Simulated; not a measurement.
Consider a (110) superlattice of 7 layers of GaSb and 7 of InSb (both in the zinc blende type), in-plane lattice that of InSb; the cell holds Ga7Sb14In7; the substrate's cell, relaxed on its own mesh, departs from cubic by 0.3 %.

Level of theory: PBE (plane waves to 420 eV, PAW). Spin–orbit coupling is left out; with elements this heavy it can move edges by tenths of an eV. Its k-point mesh 7×5×1, Fermi–Dirac width 0.01 eV.

Q: Predict its period and gap.

A: 
* **period**: 31.38 Å
* **in-plane lattice vector**: 4.696 Å
* **strain of bulk GaSb held on this lattice, in plane and along the normal**: +6.87 and +6.59 %, then -3.07 %
* **PBE gap of the superlattice over the mesh and listed points off it**: closed, bands overlapping by 0.1 eV
